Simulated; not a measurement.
Start of a relaxation of (Hf,Ce)O2 alloy cell Ce3HfO8 (monoclinic (baddeleyite) start), prepared with a machine-learned potential:

```yaml
crystal:
  lattice:
    - [10.85278, 0.00000, -1.48118]
    - [0.00000, 5.47655, 0.00000]
    - [-0.01583, 0.00000, 5.63004]
  atoms:
    - { symbol: Ce, position: [0.13045, 0.47022, 0.71541] }
    - { symbol: Hf, position: [0.64414, 0.45811, 0.70942] }
    - { symbol: Ce, position: [0.36903, 0.52465, 0.29693] }
    - { symbol: Ce, position: [0.85997, 0.52997, 0.28755] }
    - { symbol: Ce, position: [0.36955, 0.97022, 0.78459] }
    - { symbol: Hf, position: [0.85586, 0.95811, 0.79058] }
    - { symbol: Ce, position: [0.13097, 0.02465, 0.20307] }
    - { symbol: Ce, position: [0.64003, 0.02997, 0.21245] }
    - { symbol: O, position: [0.01800, 0.17149, 0.84702] }
    - { symbol: O, position: [0.53746, 0.20315, 0.85806] }
    - { symbol: O, position: [0.46575, 0.83714, 0.14910] }
    - { symbol: O, position: [0.95275, 0.83333, 0.12614] }
    - { symbol: O, position: [0.48200, 0.67149, 0.65298] }
    - { symbol: O, position: [0.96254, 0.70315, 0.64194] }
    - { symbol: O, position: [0.03425, 0.33713, 0.35090] }
    - { symbol: O, position: [0.54725, 0.33333, 0.37386] }
    - { symbol: O, position: [0.22631, 0.74321, 0.98495] }
    - { symbol: O, position: [0.72642, 0.73374, 0.95833] }
    - { symbol: O, position: [0.26883, 0.25090, 0.01368] }
    - { symbol: O, position: [0.77298, 0.24410, 0.00666] }
    - { symbol: O, position: [0.27369, 0.24321, 0.51506] }
    - { symbol: O, position: [0.77358, 0.23374, 0.54167] }
    - { symbol: O, position: [0.23117, 0.75090, 0.48632] }
    - { symbol: O, position: [0.72702, 0.74410, 0.49334] }
```

All values below come from PBE (plane waves to 420 eV, PAW). Scalar-relativistic, without spin–orbit coupling; the runs are not spin-polarised; cerium has no Hubbard term. Its k-point mesh 2×4×4, Fermi–Dirac width 0.01 eV.

Held fixed: nothing of the cell; free forces relaxed under 0.03 eV/Å.

What does it relax into, and how much energy is released?

The energy falls by 0.873 eV, and the end has space group P2_1, which the start had and the run cannot lower.

```yaml
crystal:
  lattice:
    - [10.74999, 0.00000, -0.86275]
    - [0.00000, 5.40447, 0.00000]
    - [0.27739, 0.00000, 5.42674]
  atoms:
    - { symbol: Ce, position: [0.12236, 0.50740, 0.74024] }
    - { symbol: Hf, position: [0.63639, 0.46209, 0.73188] }
    - { symbol: Ce, position: [0.37683, 0.50661, 0.26085] }
    - { symbol: Ce, position: [0.87178, 0.49301, 0.23768] }
    - { symbol: Ce, position: [0.37764, 0.00740, 0.75976] }
    - { symbol: Hf, position: [0.86361, 0.96209, 0.76812] }
    - { symbol: Ce, position: [0.12317, 0.00661, 0.23915] }
    - { symbol: Ce, position: [0.62822, 0.99301, 0.26232] }
    - { symbol: O, position: [0.99107, 0.22347, 0.93522] }
    - { symbol: O, position: [0.50978, 0.30176, 0.97922] }
    - { symbol: O, position: [0.48166, 0.80354, 0.06578] }
    - { symbol: O, position: [0.98565, 0.74223, 0.00437] }
    - { symbol: O, position: [0.50893, 0.72347, 0.56478] }
    - { symbol: O, position: [0.99022, 0.80176, 0.52078] }
    - { symbol: O, position: [0.01834, 0.30354, 0.43422] }
    - { symbol: O, position: [0.51435, 0.24223, 0.49563] }
    - { symbol: O, position: [0.24100, 0.75488, 0.98998] }
    - { symbol: O, position: [0.73848, 0.72765, 0.96485] }
    - { symbol: O, position: [0.25048, 0.25601, 0.00905] }
    - { symbol: O, position: [0.75046, 0.22135, 0.00551] }
    - { symbol: O, position: [0.25900, 0.25488, 0.51002] }
    - { symbol: O, position: [0.76152, 0.22765, 0.53515] }
    - { symbol: O, position: [0.24952, 0.75601, 0.49095] }
    - { symbol: O, position: [0.74954, 0.72135, 0.49449] }
```
